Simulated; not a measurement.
Effect of biaxial strain +0.80 %, plane normal [110], relaxed out of plane on Mn3GaC

Take Mn$_{3}$GaC in the anti-perovskite structure (space group Pm-3m, No. 221; a = 3.760 Å; ferromagnetic) as the base. Axes: x, y, z lie along the cube axes.

It is then changed as follows: tensile biaxial strain of 0.80 % in the plane normal to [110], as in epitaxy on a mismatched substrate; the out-of-plane cell vector and the atoms relax.

Computed with PBEsol/PAW, no spin-orbit coupling. k-mesh 12×12×12 (Γ-centred); smearing 0.05 eV (Fermi–Dirac).

- Volume per atom = 10.74 Å³ (base 10.63 Å³)
- Space group = Cmmm (No. 65) (base Pm-3m (No. 221))
- Shortest interatomic distance = 188.2 pm (base 188.0 pm)
- Energy relative to the base (free energy F) = +1.9 meV/atom
- Pressure (mean of the normal stresses, compression positive) = -2.3 GPa (base 0.0 GPa)
- Band gap = zero (base zero)
- Magnetic state = ferromagnetic (base ferromagnetic)
- Largest site moment = 1.17 μB (base 1.14 μB)
- Out-of-plane strain = -0.58 % (rough)
- Mean in-plane stress (compression positive) = -3.5 GPa (rough)

The magnetic state is the one reached from the starting moments; the real material's order can differ, and small cells can't hold many antiferromagnetic ones. Without a gap, meshes like the base's 12×12×12 leave anisotropic stresses uncertain by several tenths of a GPa, and small strain energies with them. Whether these cells are dynamically stable was not tested.
